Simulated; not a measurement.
**Sc-slab (1×1) on WSe2 (1×1), started at parallel, no shift (WSe2 trigonal-prismatic (1H); facing atoms over hollows or bridges; layers strained to one cell); the local minimum reached from a spacing of 2.9 Å, and another start can end elsewhere**

Method: PBE+D3(BJ) (plane waves to 420 eV, PAW). Scalar-relativistic, without spin–orbit coupling; with elements this heavy it can move edges by tenths of an eV. Its k-point mesh 15×15×1, Fermi–Dirac width 0.05 eV. A dipole correction is on.

```
Property                                                                                                                                                                   Value
----------------------------------------------------------------------------------  --------------------------------------------------------------------------------------------
gap between facing atomic planes                                                                                                                                          2.00 Å
step of the vacuum level across the stack (top less bottom)                                                                                                             -0.35 eV
in-plane strain of Sc-slab against the same thin slab relaxed alone                                                                                                       +1.5 %
interaction energy of the frozen layers                                                                                                                            -140.2 meV/Å²
interaction energy without the D3 term at this geometry                                                                                                             -81.4 meV/Å²
work functions of the lower and upper faces                                                                                                                     3.85 and 3.50 eV
estimate of the barrier from a rigid shift of the sheet's edges                     withheld, since binding this strong or this close can mix the sheet's bands with the metal's
work function of the Sc-slab alone, frozen as in the stack, at its face toward WSe2                                                                                       3.55 eV
electron barrier by the Schottky–Mott rule, from the layers frozen as in the stack                                                                                       0.07 eV
```

```yaml
crystal:
  lattice:
    - [3.28548, 0.00000, 0.00000]
    - [-1.64274, 2.84531, 0.00000]
    - [0.00000, 0.00000, 31.91000]
  atoms:
    - { symbol: Se, position: [0.66667, 0.33333, 0.29645] }
    - { symbol: W, position: [0.33333, 0.66667, 0.34903] }
    - { symbol: Se, position: [0.66667, 0.33333, 0.40447] }
    - { symbol: Sc, position: [0.33333, 0.66667, 0.46721] }
    - { symbol: Sc, position: [0.66667, 0.33333, 0.54733] }
    - { symbol: Sc, position: [0.33333, 0.66667, 0.62706] }
    - { symbol: Sc, position: [0.66667, 0.33333, 0.70489] }
```
